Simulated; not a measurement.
C: strain tensor (xx, yy, zz, yz, xz, xy) = (+1.30, −0.58, +1.39, −0.64, −0.64, +0.30) %

The parent structure is C in the diamond structure (space group Fd-3m, No. 227; a = 3.572 Å). Axes: x, y, z lie along the cube axes.

The change: the symmetric strain tensor [0.0130 0.0029 -0.0063; 0.0029 -0.0058 -0.0064; -0.0063 -0.0064 0.0139], atoms relaxed at fixed cell.

Calculations: PBE (PAW, no spin-orbit coupling), earlier PAW set. Γ-centred 16×16×16 mesh, Fermi–Dirac width 0.05 eV.

- Space group = P-1 (No. 2) (base Fd-3m (No. 227))
- Shortest interatomic distance = 1.548 Å (base 1.547 Å)
- Energy relative to the base (free energy F) = +11 meV/atom
- Band gap = 3.59 eV (base 4.13 eV)
- Gap character = indirect, Γ → k = (3/8, 0, 3/8) in the run's primitive reciprocal basis
- Smallest direct gap = 5.00 eV (base 5.58 eV)
- Valence-band top at Γ (three highest levels, from the VBM) = 0.00, -0.27, -0.29 eV (base 0.00, 0.00, 0.00 eV)
- Valley order (the lowest conduction-band minima on the path, energy above the VBM, named in the base's zone) = a point along [010], about 1.2 Å⁻¹ from Γ 3.59 eV; a point along [100], about 1.2 Å⁻¹ from Γ 4.03 eV; a point along [001], about 1.3 Å⁻¹ from Γ 4.06 eV; Γ 5.00 eV (base a point along ⟨100⟩, about 1.2 Å⁻¹ from Γ 4.13 eV)
- Stress (xx, yy, zz, yz, xz, xy; compression positive) = (-13.79, 2.80, -14.55, 6.79, 6.45, -3.07) GPa

Cost of the whole job for the changed cell (relaxation, final SCF and bands): very roughly 50 core-seconds.

Stability against distortions was not tested. Labels are those of the standard path for the cell's own space group.
